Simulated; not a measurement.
Input for (Si)6/(Ge)6 zinc blende (001) superlattice on Ge:

Input:
```yaml
crystal:
  lattice:
    - [4.077650198, 0.0, 0.0]
    - [0.0, 4.077650198, 0.0]
    - [0.0, 0.0, 32.914878952]
  atoms:
    - { symbol: Si, position: [0.0, 0.0, 0.000619543] }
    - { symbol: Si, position: [0.5, 0.0, 0.04022547] }
    - { symbol: Si, position: [0.5, 0.5, 0.079995119] }
    - { symbol: Si, position: [0.0, 0.5, 0.119717639] }
    - { symbol: Si, position: [0.0, 0.0, 0.15940598] }
    - { symbol: Si, position: [0.5, 0.0, 0.19909163] }
    - { symbol: Si, position: [0.5, 0.5, 0.23875032] }
    - { symbol: Si, position: [0.0, 0.5, 0.27843597] }
    - { symbol: Si, position: [0.0, 0.0, 0.318124311] }
    - { symbol: Si, position: [0.5, 0.0, 0.357846831] }
    - { symbol: Si, position: [0.5, 0.5, 0.39761648] }
    - { symbol: Si, position: [0.0, 0.5, 0.437222407] }
    - { symbol: Ge, position: [0.0, 0.0, 0.47877464] }
    - { symbol: Ge, position: [0.5, 0.0, 0.522509989] }
    - { symbol: Ge, position: [0.5, 0.5, 0.56609152] }
    - { symbol: Ge, position: [0.0, 0.5, 0.609743045] }
    - { symbol: Ge, position: [0.0, 0.0, 0.653404976] }
    - { symbol: Ge, position: [0.5, 0.0, 0.69708694] }
    - { symbol: Ge, position: [0.5, 0.5, 0.74075501] }
    - { symbol: Ge, position: [0.0, 0.5, 0.784436974] }
    - { symbol: Ge, position: [0.0, 0.0, 0.828098905] }
    - { symbol: Ge, position: [0.5, 0.0, 0.87175043] }
    - { symbol: Ge, position: [0.5, 0.5, 0.915331961] }
    - { symbol: Ge, position: [0.0, 0.5, 0.95906731] }
basis:
  ecutwfc: 420
  ecutrho_ratio: 4
  xc_grid: 2
kpoints:
  mp_grid: { grid: [8, 8, 1] }
hamiltonian:
  xc: pbe
  dispersion: none
  pseudopotentials: { kind: paw }
scf:
  n_extra_bands: 34
  occupations: { method: fermi_dirac, width: 0.01 }
output:
  eigenstates:
    kpoints:
      - [0, 0, 0]
      - [0, 0, 0.5]
      - [0.5, 0.5, 0]
      - [0.5, 0, 0]
      - [0, 0.5, 0]
    e_range: [-5, 6]
    localisation: true
  eigenvalues: true
magnetization:
  noncollinear: true
  spin_orbit: true
```

These are PBE with spin-orbit coupling (plane waves to 420 eV, PAW) values and carry that method's errors.  Its k-point mesh 8×8×1, Fermi–Dirac width 0.01 eV.

Q: What does the end of the output print (band table and long remarks left out, numbers rounded to eight decimals)?

A: 
```
SCF converged after 15 iterations
Magnetization: |M| = 0.0000 μB,  M = (+0.0000, +0.0000, +0.0000) μB
Absolute magnetization: 0.0000 μB (∫|m|)
  site 0: m = (+0.0000, +0.0000, +0.0000) μB, |m| = 0.0000 μB  (R = 1.00 Å)
  site 1: m = (+0.0000, +0.0000, +0.0000) μB, |m| = 0.0000 μB  (R = 1.00 Å)
  site 2: m = (+0.0000, +0.0000, +0.0000) μB, |m| = 0.0000 μB  (R = 1.00 Å)
  site 3: m = (+0.0000, +0.0000, +0.0000) μB, |m| = 0.0000 μB  (R = 1.00 Å)
  site 4: m = (+0.0000, +0.0000, +0.0000) μB, |m| = 0.0000 μB  (R = 1.00 Å)
  site 5: m = (+0.0000, +0.0000, +0.0000) μB, |m| = 0.0000 μB  (R = 1.00 Å)
  site 6: m = (+0.0000, +0.0000, +0.0000) μB, |m| = 0.0000 μB  (R = 1.00 Å)
  site 7: m = (+0.0000, +0.0000, +0.0000) μB, |m| = 0.0000 μB  (R = 1.00 Å)
  site 8: m = (+0.0000, +0.0000, +0.0000) μB, |m| = 0.0000 μB  (R = 1.00 Å)
  site 9: m = (+0.0000, +0.0000, +0.0000) μB, |m| = 0.0000 μB  (R = 1.00 Å)
  site 10: m = (+0.0000, +0.0000, +0.0000) μB, |m| = 0.0000 μB  (R = 1.00 Å)
  site 11: m = (+0.0000, +0.0000, +0.0000) μB, |m| = 0.0000 μB  (R = 1.00 Å)
  site 12: m = (+0.0000, +0.0000, +0.0000) μB, |m| = 0.0000 μB  (R = 1.01 Å)
  site 13: m = (+0.0000, +0.0000, +0.0000) μB, |m| = 0.0000 μB  (R = 1.03 Å)
  site 14: m = (+0.0000, +0.0000, +0.0000) μB, |m| = 0.0000 μB  (R = 1.03 Å)
  site 15: m = (+0.0000, +0.0000, +0.0000) μB, |m| = 0.0000 μB  (R = 1.03 Å)
  site 16: m = (+0.0000, +0.0000, +0.0000) μB, |m| = 0.0000 μB  (R = 1.03 Å)
  site 17: m = (+0.0000, +0.0000, +0.0000) μB, |m| = 0.0000 μB  (R = 1.03 Å)
  site 18: m = (+0.0000, +0.0000, +0.0000) μB, |m| = 0.0000 μB  (R = 1.03 Å)
  site 19: m = (+0.0000, +0.0000, +0.0000) μB, |m| = 0.0000 μB  (R = 1.03 Å)
  site 20: m = (+0.0000, +0.0000, +0.0000) μB, |m| = 0.0000 μB  (R = 1.03 Å)
  site 21: m = (+0.0000, +0.0000, +0.0000) μB, |m| = 0.0000 μB  (R = 1.03 Å)
  site 22: m = (+0.0000, +0.0000, +0.0000) μB, |m| = 0.0000 μB  (R = 1.03 Å)
  site 23: m = (+0.0000, +0.0000, +0.0000) μB, |m| = 0.0000 μB  (R = 1.01 Å)
Free energy (F): -59170.027896 eV
Harris-Foulkes:  -59170.027896 eV  (|F-HF|=5.81e-8)
Internal energy: -59170.027806 eV  (E = F + TS)
E sigma→0 (E₀):  -59170.027851 eV
Entropy (-TS):   -0.000090 eV (-0.004 meV/atom)
Fermi energy:    6.774631 eV
--- Per-component energies (eV) ---
  E_band       = -1972.637496
  E_kinetic    = 1799.241620
  E_local      = -120997.589833  (includes V_loc(G=0)·N_el)
  E_nonlocal   = 5327.555289
  E_hartree    = 58501.413449
  E_xc         = -1558.758149
  E_vxc        = -1322.453691  (∫ρ·V_xc dr)
  E_paw        = -30391.944724  (= ΣΔE_a)
  E_vpaw       = -3782.271678  (= ΣTr[D̂ρ^β])
  E_aug_tail   = 0.003868  (compensation charges beyond the density's cutoff)
  E_ewald      = 28150.050674
  E_smearing   = -0.000090  (= −TS)
  E_closure    = 0.000000  (closes the sum)
  Σ components = -59170.027896   (vs F -59170.027896, Δ=0.00e0)
```

Cost: very roughly 30 core-minutes.
